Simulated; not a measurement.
A calculation on ZnSnP₂ (I-42d, No. 122, 8 atoms in the cell; start mp-4175) returned lattice constant a 5.703 Å, lattice parameter c 11.435 Å, cohesive energy 3.02 eV/atom.

Q: Which level of theory produced these numbers?
(A) LDA
(B) PBEsol
(C) PBE
(D) PBE-D3(BJ)

A: C, PBE

The others give: PBEsol 5.621 Å, 11.283 Å, 3.42 eV/atom; LDA 5.570 Å, 11.184 Å, 3.85 eV/atom; PBE-D3(BJ) 5.630 Å, 11.298 Å, 3.35 eV/atom.

Unless a cell is named, each level is at its own relaxed cell (LDA 21.69, PBE 23.24, PBE-D3(BJ) 22.38, PBEsol 22.28 Å³/atom).

Caveats: the relaxation could not lower the start's symmetry, so the cell can be a saddle point above a distorted one (PBEsol, LDA, PBE-D3(BJ), PBE). The program's density-functional and Hartree–Fock values are scalar-relativistic unless marked +SOC, with PAW data made under PBE.

A start named mp-… is a Materials Project structure, which need not be a measured phase.
